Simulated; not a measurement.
The parent structure is Ta in the diamond structure (space group Fd-3m, No. 227; a = 6.1039 Å; a hypothetical phase, not in the database extracts checked). Axes: x, y, z lie along the cube axes.

(Cell as relaxed with PBE.)

Levels (PAW): PBE (420 eV, no spin-orbit coupling); PBEsol (420 eV, scalar-relativistic without spin-orbit coupling).

Each level relaxes its own structure.

```
base                         PBE       PBEsol
-------------------  -----------  -----------
volume per atom         28.43 Å³     27.05 Å³
lattice parameter a  11.535 bohr  11.345 bohr
band gap                    zero         zero
```

It is then changed as follows: a free-standing slab of 4 layers (8 atoms, 2 a layer) is cut normal to [110], with 15 Å of vacuum and the in-plane cell held at bulk. On relaxation at both levels the four layers merge in pairs into two flat planes of 4 atoms each (space group Cmme), so the slab no longer has the diamond structure.

```
quantity                              PBE      PBEsol
-----------------------------  ----------  ----------
shortest interatomic distance  4.995 bohr  4.912 bohr
band gap                             zero        zero
```

PBE's shortest interatomic distance lies 0.0823 bohr above PBEsol's (1.7 %); the two agree on the band gap. This shortest distance lies within a plane and is set by the held in-plane cell, so the difference only reflects the two bulk lattice parameters. Neither level is exact; PBEsol is the comparison here, not a measurement.

Whether these cells are dynamically stable was not tested. The final runs are not spin-polarised. A magnetic state of these hypothetical structures is not ruled out.
